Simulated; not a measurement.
LiF under a change: tensor shear ε_xy = +1.14 %

The parent structure is LiF in the rock salt structure (space group Fm-3m, No. 225; a = 4.068 Å). Axes: x, y, z lie along the cube axes.

It is then changed as follows: a pure shear with ε_xy = ε_yx = 0.0114, atoms relaxed at fixed cell.

Calculations: PBE, PAW, 420 eV (scalar-relativistic without spin-orbit coupling). Γ-centred 14×14×14 mesh, Fermi–Dirac width 0.05 eV.

| quantity | base | changed | shift |
|---|---|---|---|
| volume per atom | 8.42 Å³ | 8.41 Å³ | -0.001 Å³ |
| space group | Fm-3m (No. 225) | Immm (No. 71) | – |
| shortest interatomic distance | 2.034 Å | 2.034 Å | 0.000 Å |
| energy relative to the base (free energy F) | 0 meV/atom | +0.8 meV/atom | +0.8 meV/atom |
| pressure (mean of the normal stresses, compression positive) | 0.00 GPa | 0.01 GPa | +0.01 GPa |
| band gap | 8.83 eV | 8.77 eV | -0.06 eV |
| gap character | direct at Γ | direct at Γ | – |
| electron mass | 0.86 mₑ (at Γ) | 0.86 mₑ (at Γ) | – |
| stress (xx, yy, zz, yz, xz, xy; compression positive) | – | (0.03, 0.03, -0.02, 0.00, 0.00, -1.38) GPa | – |

Final structure:

```
LiF
1.0
    0.02319     2.03401     2.03401
    2.03401     0.02319     2.03401
    2.05719     2.05719     0.00000
Li F
1 1
Direct
  0.00000   0.00000   0.00000
  0.50000   0.50000   0.50000
```

Cost of the whole job for the changed cell (relaxation, final SCF and bands): about 12 core-seconds (a rough figure).

The cells carry an imposed strain or load. Masses are band curvatures over ±0.01 Å⁻¹ around the edge. Stability against distortions was not tested. k-point labels follow each cell's own Brillouin zone.
